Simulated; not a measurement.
## PBE against PBEsol: TiO2, uniaxial stress, 3 GPa compression along x

Take TiO2 (space group Pbcn, No. 60; a = 4.579 Å, b = 5.575 Å, c = 4.923 Å; a cell from a computed database, its experimental status unchecked) as the base. Axes: x, y, z lie along a, b, c of the conventional cell.

(Cell as relaxed with PBE.)

Levels (PAW, earlier PAW set): PBE (420 eV, no SOC); PBEsol (420 eV, scalar-relativistic without spin-orbit coupling).

Each level relaxes its own structure.

| base | PBE | PBEsol |
|---|---|---|
| volume per atom | 10.47 Å³ | 10.14 Å³ |

Perturbation: uniaxial stress, 3 GPa compression along x, with the cell and atoms free to relax against it.

```json
[
 {"quantity": "shortest interatomic distance", "PBE": "1.871 Å", "PBEsol": "___"},
 {"quantity": "strain response (xx, yy, zz)", "PBE": "(−1.49, +0.58, +0.47) %", "PBEsol": "___"}
]
```

**Question.** What does PBEsol give?

**Answer.** 
- shortest interatomic distance, PBEsol: 1.865 Å
- strain response (xx, yy, zz), PBEsol: (−1.50, +0.61, +0.48) %

PBE's shortest interatomic distance lies 0.006 Å above PBEsol's (0.3 %). Neither level is exact; PBEsol is the comparison here, not a measurement.

Beyond what the load breaks, stability against distortions was not tested. All final runs are without spin polarisation. This is not the structure that TiO2 has at room temperature and ambient pressure.
